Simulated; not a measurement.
## Pb(S,Se,Te): Pb8S3Se3Te2

A 16-atom cell of Pb(S,Se,Te) started in the rock salt structure, site fractions S 0.375, Se 0.375, Te 0.250, short-range order -0.14 among the nearest mixed sites of the first mixed sublattice (0 is random, a negative value favours unlike neighbours), space group C2/m at the end, an ordered arrangement that its symmetry holds.

The mixing enthalpy is taken against the end members in the rock salt type, relaxed in the same cell and mesh.

Computed with PBE (plane waves to 420 eV, PAW). No spin–orbit coupling; with elements this heavy it can move edges by tenths of an eV. Its k-point mesh 4×4×4, Fermi–Dirac width 0.01 eV.

- volume per atom: 30.37 Å³
- Pb–Se bonds (within 1.22 times the sum of covalent radii): 3.091 Å on average, from 3.055 to 3.165 (18)
- Pb–Te bonds (within 1.22 times the sum of covalent radii): 3.185 Å on average, from 3.182 to 3.187 (12)
- mixing enthalpy per site of the mixed sublattice: 74 meV
- departure of the mean lattice parameter from Vegard's line: +0.2 %
- PBE gap over the mesh and listed points off it: 0.24 eV

```yaml
crystal:
  lattice:
    - [0.00006, 6.23669, 6.23669]
    - [6.24101, -0.00288, 6.23963]
    - [6.24101, 6.23963, -0.00288]
  atoms:
    - { symbol: Pb, position: [0.00803, 0.99196, 0.99818] }
    - { symbol: Pb, position: [0.01413, 0.99651, 0.49651] }
    - { symbol: Pb, position: [0.01043, 0.50000, 0.00000] }
    - { symbol: Pb, position: [0.00803, 0.49818, 0.49196] }
    - { symbol: Pb, position: [0.49197, 0.00182, 0.00804] }
    - { symbol: Pb, position: [0.48957, 0.00000, 0.50000] }
    - { symbol: Pb, position: [0.48587, 0.50349, 0.00349] }
    - { symbol: Pb, position: [0.49197, 0.50804, 0.50182] }
    - { symbol: Se, position: [0.25000, 0.25000, 0.25000] }
    - { symbol: S, position: [0.25000, 0.25000, 0.75000] }
    - { symbol: S, position: [0.25000, 0.75000, 0.25000] }
    - { symbol: Se, position: [0.25000, 0.75000, 0.75000] }
    - { symbol: Te, position: [0.75000, 0.25000, 0.25000] }
    - { symbol: Se, position: [0.75000, 0.25000, 0.75000] }
    - { symbol: S, position: [0.75000, 0.75000, 0.25000] }
    - { symbol: Te, position: [0.75000, 0.75000, 0.75000] }
```
